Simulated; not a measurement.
## MoSi2, element substitutions

The parent structure is MoSi2 (space group I4/mmm, No. 139; a = 3.202 Å, c = 7.819 Å).

Each row replaces one element on all its sites; cell and atoms are relaxed.

The values are results of r2SCAN, scalar-relativistic without spin-orbit coupling, not measurements.

| variant | lattice parameter a | c/a ratio |
|---|---|---|
| base | 6.050 bohr | 2.442 |
| Mo → Bi | 6.375 bohr | 3.677 |
| Mo → Os | 6.203 bohr | 2.260 |
| Mo → Nb | ? | ? |
| Si → Pb | 6.944 bohr | 2.665 |

Question: What belongs in the blanks?

Answer: 
- Mo → Nb, lattice parameter a: 6.183 bohr
- Mo → Nb, c/a ratio: 2.510

No phonon test of stability was made. As relaxed here, BiSi2, OsSi2, NbSi2 and MoPb2 are hypothetical phases, not in the database extracts checked. The final runs are not spin-polarised. An odd electron count without spin: BiSi2 and NbSi2. BiSi2 changed shape or symmetry markedly on relaxing and may have left the parent's structure type. OsSi2 and MoPb2 have a high density of states at the Fermi level and may be magnetic at this level.
